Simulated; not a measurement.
A computed series for Ag: response to strain

The reference is Ag in the fcc (Cu type) structure (space group Fm-3m, No. 225; a = 4.001 Å; relaxed with 0.1 eV smearing). Axes: x, y, z lie along the cube axes.

Strains are applied to the cell and any free atomic positions relax.

Level of theory: Kohn–Sham DFT with the LDA functional, run with PAW and 420 eV plane waves, no SOC.

Notes on the quantities. energy relative to the base: free energy F; pressure: mean of the normal stresses, compression positive.

```csv
case,energy relative to the base,shortest interatomic distance,pressure
base,0 meV/atom,2.829 Å,0.0 GPa
tensor shear ε_xy = +0.86 %,+0.9 meV/atom,2.805 Å,0.0 GPa
tensor shear ε_xy = +1.14 %,+1.6 meV/atom,2.797 Å,0.1 GPa
tensor shear ε_xy = +0.57 %,+0.4 meV/atom,2.813 Å,0.0 GPa
tensor shear ε_xy = +1.43 %,+2.5 meV/atom,2.789 Å,0.1 GPa
tensor shear ε_xy = +0.29 %,+0.1 meV/atom,2.821 Å,0.0 GPa
tensor shear ε_xy = +1.71 %,+3.6 meV/atom,2.781 Å,0.2 GPa
tensor shear ε_xy = +2.00 %,+4.9 meV/atom,2.772 Å,0.3 GPa
```

Whether these cells are dynamically stable was not tested.
